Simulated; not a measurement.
**Convergence series on La₄Sb₃ (I-43d, 14 atoms in the cell)**

```cif
data_La16Sb12
_chemical_formula_sum 'La16 Sb12'
_space_group_name_H-M_alt 'I-43d'
_space_group_IT_number 220
_space_group_name_Hall 'I -4bd 2c 3'
_cell_length_a 9.64900
_cell_length_b 9.64900
_cell_length_c 9.64900
_cell_angle_alpha 90.000
_cell_angle_beta 90.000
_cell_angle_gamma 90.000
loop_
_atom_site_label
_atom_site_type_symbol
_atom_site_symmetry_multiplicity
_atom_site_Wyckoff_symbol
_atom_site_fract_x
_atom_site_fract_y
_atom_site_fract_z
_atom_site_occupancy
La1 La 16 c 0.07063 0.07063 0.07063 1
Sb1 Sb 12 a 0.00000 0.25000 0.37500 1
```
(The calculation used a cell of 14 atoms; values per cell refer to that cell.)

Method: LDA (PW92), default PAW files made with PBE (plane waves).

The starting cell comes from a database of published, mostly measured structures (it also holds non-ambient and calculated ones), without a prior relaxation at this level. The program's pressure includes its estimate of the finite-basis (Pulay) stress.

Held fixed: basis.ecutwfc = 420 eV; hamiltonian.xc = lda; hamiltonian.pseudopotentials = {kind: paw} (the program's default PAW files); scf.occupations.method = gaussian; scf.occupations.width = 0.1 eV.

ΔF is the free energy per atom less that of the last row (12 12 12).

The series runs over kpoints.mp_grid.grid = 1 1 1; 2 2 2; 3 3 3; 4 4 4; 5 5 5; 6 6 6; 7 7 7; 8 8 8; 10 10 10; 12 12 12.

Question: From which setting on does the energy stay within 1 meV/atom of the last one?

Answer: From kpoints.mp_grid.grid = 3 3 3 on; the one before it is off by 10 meV/atom.

Question: From which setting on does the pressure stay within 0.05 GPa of the last one?

Answer: From kpoints.mp_grid.grid = 3 3 3 on; the one before it is off by 0.21 GPa. The value it settles on is -2.91 GPa at this level of theory and with the other settings as held.

```
kpoints.mp_grid.grid  ΔF (meV/atom)  pressure (GPa)  largest force (eV/Å)  k-points  iterations
--------------------  -------------  --------------  --------------------  --------  ----------
1 1 1                          89.5           -2.13                 0.513         1           7
2 2 2                         -10.3           -3.12                 0.063         3           7
3 3 3                         -0.75           -2.91                 0.006         4           7
4 4 4                         -0.13           -2.92                 0.014         8           8
5 5 5                         -0.11           -2.91                 0.012        10           7
6 6 6                          0.01           -2.91                 0.013        16           8
7 7 7                          0.01           -2.91                 0.013        20           8
8 8 8                         -0.01           -2.91                 0.013        29           8
10 10 10                       0.00           -2.91                 0.013        47           8
12 12 12                       0.00           -2.91                 0.013        72           8
```

Keys are those of the program.
